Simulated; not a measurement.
SnS, pressure series

The parent structure is SnS in the GeS type structure (space group Pnma, No. 62; a = 10.9116 Å, b = 3.9534 Å, c = 4.1121 Å).

Cell and atoms are relaxed at each pressure.

Levels (PAW): PBEsol-D3(BJ) (420 eV, no spin-orbit coupling); r2SCAN (500 eV, without spin-orbit coupling); HSE06 (420 eV, no spin-orbit coupling).

Band gaps by level, all at the geometries relaxed with PBEsol-D3(BJ):

```csv
case,PBEsol-D3(BJ),r2SCAN,HSE06
base,0.30 eV,0.39 eV,0.61 eV
pressure −1 GPa,0.46 eV,0.56 eV,0.79 eV
pressure 0.9 GPa,0.18 eV,0.24 eV,0.46 eV
pressure 4.5 GPa,zero,zero,–
```

Single points use the geometry relaxed with PBEsol-D3(BJ). The hybrid gap comes from the SCF mesh plus the semilocal run's edge points and a few special points and is an upper bound. The mesh was chosen for an insulator and is coarse for the gapless case. Load acts through the strain it causes; cell and atoms are relaxed under it. No phonon test of stability was made. The final runs are not spin-polarised. A zero or small gap of SnS under pressure 0.9 GPa and SnS under pressure 4.5 GPa can be the functional's error rather than a property of the material.
